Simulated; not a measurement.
Effect of O → Se on KNbO3

Consider KNbO3 (space group P4mm, No. 99; a = 3.969 Å, c = 4.067 Å).

One thing is altered: full substitution O → Se, then cell and atoms are relaxed.

Computed with plane-wave PAW DFT at the PBEsol level (unnamed code 420 eV), spin-orbit coupling left out. Settings: 9×9×9 k-points, 0.05 eV Fermi–Dirac smearing, for the changed cell.

```
quantity               base     changed         shift
---------------  ----------  ----------  ------------
volume per atom    12.82 Å³    25.81 Å³     +12.99 Å³
density          4.66 g/cm³  4.75 g/cm³  +0.082 g/cm³
band gap            1.57 eV        zero             –
```

Whether these cells are dynamically stable was not tested. As relaxed here, KNbSe3 is a hypothetical phase, not in the database extracts checked. The final runs are not spin-polarised. On relaxing, KNbSe3 lost the polar tetragonal distortion and became a cubic perovskite (Pm-3m, a = 5.053 Å). KNbSe3 has a high density of states at the Fermi level and may be magnetic at this level. This is not the structure that KNbO3 has at room temperature and ambient pressure.
